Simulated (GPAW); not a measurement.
A zone-centre phonon calculation of GaP (F-43m, 2 atoms in the cell) with GPAW.

Level of theory: PBE, GPAW PAW datasets PBE (gpaw-data 1.0.1) (plane waves; GPAW).

```xyz
2
Lattice="0.0000 2.7332 2.7332 2.7332 0.0000 2.7332 2.7332 2.7332 0.0000" Properties=species:S:1:pos:R:3 pbc="T T T"
Ga     0.0000     0.0000     0.0000
P      1.3666     1.3666     1.3666
```

Reference input (self-consistent single point, DFT PBE, plane waves, GPAW PAW datasets PBE (gpaw-data 1.0.1)): mode = pw; ecut = 550 eV; xc = PBE; kpts = 8 8 8; mesh shift (steps) = 0 0 0; occupations.name = fermi-dirac; occupations.width = 0.02 eV; nbands = -4; convergence.bands = -2; symmetry.symmorphic = false; symmetry.tolerance = 0.0005; maxiter = 100. This run's input differs from it in these lines:

```diff
@@ -2,2 +2,3 @@
 from ase.units import GPa
+from ase.vibrations import Vibrations
 from gpaw import GPAW
@@ -12,9 +13,9 @@
 
-calc = GPAW(mode={'name': 'pw', 'ecut': 550},
+calc = GPAW(mode={'name': 'pw', 'ecut': 330},
             xc='PBE',
             kpts={'size': (8, 8, 8), 'gamma': True},
-            occupations={'name': 'fermi-dirac', 'width': 0.02},
+            occupations={'name': 'fermi-dirac', 'width': 0.0},
             nbands=-4,
-            convergence={'bands': -2},
-            symmetry={'symmorphic': False, 'tolerance': 0.0005},
+            convergence={'density': 1e-05, 'bands': -2},
+            symmetry={'point_group': False},
             maxiter=100,
@@ -32 +33,6 @@
 
+vib = Vibrations(atoms, delta=0.02)
+vib.run()
+vib.summary()
+frequencies = vib.get_frequencies()
+
```

Output, abridged:

```
     iter     time        total  log10-change:
                         energy   eigst   dens
iter:   1 --:--:--    -9.214908   +0.62
iter:   2 --:--:--    -9.188900   -0.81  -0.82
iter:   3 --:--:--    -9.073313   -1.15  -0.84
iter:   4 --:--:--    -9.040809   -2.36  -1.30
iter:   5 --:--:--    -9.053419   -2.05  -1.26
iter:   6 --:--:--    -9.042901   -2.62  -1.59
iter:   7 --:--:--    -9.042663   -4.24  -2.20
iter:   8 --:--:--    -9.042321c  -3.95  -2.15
iter:   9 --:--:--    -9.042312c  -5.18  -3.04
iter:  10 --:--:--    -9.042312c  -6.35  -3.42
iter:  11 --:--:--    -9.042315c  -6.26  -3.40
iter:  12 --:--:--    -9.042315c  -7.08  -4.13
iter:  13 --:--:--    -9.042315c  -8.09c -4.75
iter:  14 --:--:--    -9.042315c  -8.72c -4.79
iter:  15 --:--:--    -9.042315c  -8.89c -4.83
iter:  16 --:--:--    -9.042315c  -9.60c -4.95
iter:  17 --:--:--    -9.042315c -10.16c -4.96
iter:  18 --:--:--    -9.042315c -10.27c -4.96
iter:  19 --:--:--    -9.042315c  -9.97c -5.01c
Converged after 19 iterations.

Dipole moment: (-3.015656, -3.015656, -3.015656) |e|*Ang

Energy contributions relative to reference atoms: (reference = -62187.585188)

Kinetic:        +23.488198
Potential:      -20.656891
External:        +0.000000
XC:             -11.878253
Entropy (-ST):   +0.000000
Local:           +0.004630
SIC:             +0.000000
--------------------------
Free energy:     -9.042315
Extrapolated:    -9.042315

Showing only first 2 kpts
 Kpt  Band  Eigenvalues  Occupancy
  0     2      4.86282    2.00000
  0     3      4.86282    2.00000
  0     4      6.68516    0.00000
  0     5      8.79617    0.00000

  1     2      4.63747    2.00000
  1     3      4.63747    2.00000
  1     4      7.32465    0.00000
  1     5      9.14246    0.00000

Fermi level: 5.70447

Gap: 1.683 eV
Transition (v -> c):
   [... lines left out ...]
Direct gap: 1.822 eV
Atomic positions and initial magnetic moments
Free energy:     -9.040130
Fermi level: 5.72927
Gap: 1.611 eV
Direct gap: 1.761 eV
Atomic positions and initial magnetic moments
Free energy:     -9.040130
Fermi level: 5.72928
Gap: 1.611 eV
   [... lines left out ...]
Direct gap: 1.761 eV
Transition at: (s=0, k=0, n=3, [0.00, 0.00, 0.00])

Forces in eV/Ang:
  0 Ga   -0.00000   -0.00000    0.21837
  1 P     0.00000   -0.00000   -0.21855

---------------------
  #    meV     cm^-1
---------------------
  0    0.8i      6.6i
  1    0.7i      5.4i
  2    0.5i      4.0i
  3   46.1     372.2
  4   46.1     372.2
  5   46.2     372.3
---------------------
Zero-point energy: 0.069 eV
```

The self-consistent cycle of the undisplaced cell converged in 19 iterations; the displaced cells each took their own. GPAW prints stress with tension positive. 

Summary of the result:
| Property | Result |
|---|---|
| Zone-centre frequencies (cm⁻¹; negative means imaginary) | -7, -5, -4, 372, 372, 372 |

The three optical modes come out together because finite displacements in the primitive cell leave out the LO–TO splitting of this polar crystal, so 372 cm⁻¹ is the transverse (TO) frequency. The three small imaginary values are the acoustic modes, which should be zero; they are numerical noise and no instability.

At such cutoffs GPAW's stress carries a finite-basis (Pulay) error, which enters relaxed cells too; its log prints stress with tension positive.

The starting cell has typed, rounded lattice constants, without a prior relaxation at this level. Its lattice was rescaled by up to half a per cent. The log's line on a gap gives a spacing of levels on this mesh, which the program prints for metals too.

Cost on one core of a shared machine: roughly 10 min.
